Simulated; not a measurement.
The parent structure is KNbO$_{3}$ (space group P4mm, No. 99).

KNbO$_{3}$ is taken in the tetragonal space group P4mm (No. 99), Pearson symbol tP5. Lattice parameters: a = 3.975 Å, b = 3.975 Å, c = 4.108 Å, α = 90.00°, β = 90.00°, γ = 90.00°. Nb on 1b has 1 O at 1.845 Å and 4 O at 1.996 Å and 1 O at 2.262 Å (octahedral). K on 1a is coordinated by 12 O at 2.780–2.938 Å (cuboctahedral). O1 on 1b has 1 Nb at 1.845 Å and 1 Nb at 2.262 Å and 4 K at 2.814 Å (octahedral). O2 on 2c has 2 Nb at 1.996 Å and 2 K at 2.780 Å and 2 K at 2.938 Å (octahedral). (Neighbours: up to the widest gap in distance over summed covalent radii, below 1.35, at either atom; cation-cation and far metal-metal contacts left out.)

Level of theory: r2SCAN (plane waves to 500 eV, PAW, scalar-relativistic without spin-orbit coupling).

For the base:

```
Quantity                               Result
----------------------------  ---------------
Gap between the host's bands          2.00 eV
Gap character                 indirect, A → Γ
```

One thing is altered: 0.130 electrons added to each cell, a density of 2.0×10^21 cm⁻³, with a uniform compensating background at fixed cell and a 300 K Fermi–Dirac width.

Estimate the effect on the Fermi level from band edge, gap between the host's bands and gap character.

The Fermi level relative to the doped band's edge (positive inside the band; to 0.05 eV) comes out as +0.60 eV; the gap between the host's bands grows by 0.093 eV, from 2.00 eV to 2.10 eV; the gap character is still indirect, A → Γ.

Carriers are added with a uniform compensating background; total energy and stress of such cells depend on the potential's zero and are not compared; many-body gap narrowing is missing at this level. Stability against distortions was not tested. This is not the structure that KNbO3 has at room temperature and ambient pressure.

The program is a quantum-chemistry and plane-wave code.
